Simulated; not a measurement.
Starting structure for O2 on the 1x1 (10-10) surface of wurtzite ZnO (cut with top plane O + Zn), one in a 2x1 cell, started at the site 'hollow O-O-Zn-Zn-Zn'.

Host crystal: wurtzite ZnO, with a band gap (PBE, scalar-relativistic without spin-orbit coupling).

```
CELL_PARAMETERS angstrom
      6.55898     0.00000     0.00000
      0.00000     5.29379     0.00000
      0.00000     0.00000    28.50000
ATOMIC_POSITIONS crystal
  O  0.25000 0.37743 0.33452
  O  0.75000 0.37743 0.33452
  Zn 0.25000 0.03125 0.34633
  Zn 0.75000 0.03125 0.34633
  O  0.00000 0.87215 0.36753
  O  0.50000 0.87215 0.36753
  Zn 0.00000 0.49479 0.36289
  Zn 0.50000 0.49479 0.36289
  O  0.00000 0.37176 0.43285
  O  0.50000 0.37176 0.43285
  Zn 0.00000 0.99599 0.43628
  Zn 0.50000 0.99599 0.43628
  O  0.25000 0.87015 0.46746
  O  0.75000 0.87015 0.46746
  Zn 0.25000 0.49048 0.46515
  Zn 0.75000 0.49048 0.46515
  O  0.25000 0.37015 0.53254
  O  0.75000 0.37015 0.53254
  Zn 0.25000 0.99048 0.53485
  Zn 0.75000 0.99048 0.53485
  O  0.00000 0.87176 0.56715
  O  0.50000 0.87176 0.56715
  Zn 0.00000 0.49599 0.56372
  Zn 0.50000 0.49599 0.56372
  O  0.00000 0.37215 0.63247
  O  0.50000 0.37215 0.63247
  Zn 0.00000 0.99479 0.63711
  Zn 0.50000 0.99479 0.63711
  O  0.25000 0.87743 0.66548
  O  0.75000 0.87743 0.66548
  Zn 0.25000 0.53125 0.65367
  Zn 0.75000 0.53125 0.65367
  O  0.00000 0.65953 0.70759
  O  0.11435 0.65953 0.74268
```

Calculation: PBE with D3(BJ) dispersion (plane waves to 420 eV, PAW).

Model: 34-atom slab, 9.4 Å thick at the start under the adsorbate (thin: gaps and levels are the slab's own), 3x4x1 mesh, Fermi-Dirac 0.01 eV, dipole correction, 16 atoms held, the rest relaxed; no symmetry held; spin-polarised from one start with parallel moments (other orders not tried), no spin-orbit, no U. Held atoms (counted from 1): 1, 2, 3, 4, 5, 6, 7, 8, 9, 10, 11, 12, 13, 14, 15, 16.

### Question
Which atoms move most when this structure relaxes, how far, and what energy is gained?

### Answer
the energy falls by 0.97 eV. The run ends with a moment of 2.0 μB a cell. At the end no host atom lies within bonding distance. In D3-corrected PBE this state lies 0.03 eV over the lowest of the starts that converged ('top Zn #2'). Moves over a fifth of the largest (Å, atoms counted from 1):

```json
[
 {"atom": "O33", "Δx": "0.53", "Δy": "-0.99", "Δz": "0.96"},
 {"atom": "O34", "Δx": "-0.18", "Δy": "-0.09", "Δz": "0.79"}
]
```

Path of the relaxation:

```csv
step,E − E_final (eV)
1,0.966
3,0.255
4,0.131
6,0.039
7,0.019
9,0.002
11,0.000
14,0.000
```
